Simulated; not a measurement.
Starting structure for S on the 1x1 (111) surface of fcc Pd, one in a 1x1 cell, started at the site 'bridge Pd-Pd (span 2.8 Å)'.

```
CELL_PARAMETERS angstrom
      2.78861     0.00000     0.00000
     -1.39431     2.41501     0.00000
      0.00000     0.00000    26.00000
ATOMIC_POSITIONS crystal
  Pd 0.33333 0.66667 0.36893
  Pd 0.66667 0.33333 0.45653
  Pd 0.00000 0.00000 0.54347
  Pd 0.33333 0.66667 0.63107
  S  0.33333 0.16667 0.71107
```

Method: PBE (plane waves to 420 eV, PAW).

Model: 5-atom slab, 6.8 Å thick at the start under the adsorbate (thin: gaps and levels are the slab's own), 12x12x1 mesh, Fermi-Dirac 0.1 eV, dipole correction, 2 atoms held, the rest relaxed; held to the start's symmetry, so lower structures may exist; no spin, no spin-orbit, no U, no dispersion correction. Held atoms (counted from 1): 1, 2.

Task: Which atoms move most when this structure relaxes, how far, and what energy is gained?

Result: the energy falls by 0.23 eV. At the end it is bonded to 3 Pd. In PBE it is, or lies within 0.03 eV of, the lowest of the starts that converged. Moves over a fifth of the largest (Å, atoms counted from 1):

| atom | Δx | Δy | Δz |
|---|---|---|---|
| S5 | 0.70 | 0.40 | -0.21 |

Path of the relaxation:

| step | E − E_final (eV) | largest force component (eV/Å) |
|---|---|---|
| 1 | 0.231 | 0.753 |
| 2 | 0.180 | 0.369 |
| 3 | 0.144 | 0.240 |
| 4 | 0.077 | 0.228 |
| 5 | 0.036 | 0.084 |
| 6 | 0.011 | 0.050 |
| 7 | 0.001 | 0.029 |
| 8 | 0.000 | 0.021 |
